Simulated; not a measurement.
Amorphous alumina (Al28O42), 70 atoms at 2.88 g/cm³, one PBE-relaxed geometry, zone centre. Methods: PBE, scalar-relativistic without spin-orbit coupling; r2SCAN, scalar-relativistic without spin-orbit coupling; HSE06, scalar-relativistic without spin-orbit coupling. Plane waves to 420 eV (r2SCAN 500 eV); exact exchange is cut at the cell's faces. At PBE the levels at the filled edge of the gap are localised (band-tail or defect states), and the nearest spread-out levels lie 3.6 eV apart at the zone centre. All rungs ran without spin polarisation.

Preparation: random packing, a CHGNet melt and quench, and a DFT relaxation. O atoms were pushed apart under 1.9 Å during the dynamics, to hinder bonds among them. The hot cell started wider than the set density and was brought back towards it in steps. It is the lowest in DFT energy of 2 quenches. It is a model cell: composition and starting density were chosen by hand, and all elements were melted together. No dispersion term was used. Its density started from a set value of 2.88 and ended at 2.88 g/cm³. Cooling (nominally 690 K/ps over its main leg) ran many orders faster than in experiment, which tends to leave more defects and strain. One small periodic cell is one sample of the glass; other quenches scatter about these values. The volume was held where the preparation left it and the shape relaxed, at a PBE pressure of -1.3 GPa (tension). Stress components on the final sampling reach 1.4 GPa.

The relaxation ran on the zone centre alone. At PBE the level gap is 3.24 eV on a 2×2×2 Γ-centred mesh, and the spacing at the zone centre alone 3.26 eV.

Question: What zone-centre spacing does r2SCAN give, roughly?

Answer: 3.86 eV (+0.60 eV against PBE).

Question: What zone-centre spacing does HSE06 give, roughly?

Answer: 4.94 eV (+1.68 eV against PBE).

The highest filled and the lowest empty state spread over these numbers of atoms (participation numbers): PBE: 2.7 and 64.3; r2SCAN: 2.7 and 64.1; HSE06: 2.8 and 64.1.
